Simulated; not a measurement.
System: KS (P-62m, No. 189; structure not from a measured cell). Method: LDA (plane waves, PAW).

Numerical settings: plane-wave cutoff 500 eV, 6×6×8 k mesh (along the axes of the cell as run), gaussian smearing 0.02 eV, scalar-relativistic PAW data made under PBE.

Computed at the level's own relaxed cell.

### Question
Give the computed volume per atom, lattice constant a, c axis length and band gap.

### Answer

volume per atom: 27.56 Å³/atom
lattice constant a: 8.307 Å
c axis length: 5.533 Å
band gap: 1.28 eV (on the SCF k mesh)

Note: the relaxation could not lower the start's symmetry, so the cell can be a saddle point above a distorted one.

Static lattice: no zero-point or thermal effects.

The program is a first-principles code.
